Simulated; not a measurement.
The reference is LiTaO3 (space group R3c, No. 161).

```xyz
10
Lattice="2.5959 1.4987 4.6407 -2.5959 1.4987 4.6407 0.0000 -2.9975 4.6407" Properties=species:S:1:pos:R:3 pbc="T T T"
Li     0.0000     0.0000     9.8243
Li     0.0000     0.0000     2.8633
Ta     0.0000     0.0000    13.7518
Ta     0.0000     0.0000     6.7908
O     -0.6322     1.4571     8.1503
O      1.5780    -0.1810     8.1503
O     -0.9457    -1.2761     8.1503
O      1.0179     1.3178     5.8299
O      0.6322    -1.5404     5.8299
O     -1.6502     0.2227     5.8299
```

Cartesian axes are those of the cell as printed.

Method: PBE, PAW, 420 eV (no SOC).

Base values:

| Item | Value |
|---|---|
| Shortest interatomic distance | 1.922 Å |

Modification: a pure shear with ε_xz = ε_zx = 0.0159, atoms relaxed at fixed cell.

What does the calculation give for the stress after the change?

The stress (xx, yy, zz, yz, xz, xy; compression positive) is (0.30, 0.02, 0.26, -0.18, -2.58, 0.15) GPa.

Predict the new shortest interatomic distance.

The shortest interatomic distance drops by 0.018 Å, from 1.922 Å to 1.904 Å.

Predict the new energy relative to the base.

The energy grows by 2.8 meV/atom.

The cells carry an imposed strain or load. No phonon test of stability was made.
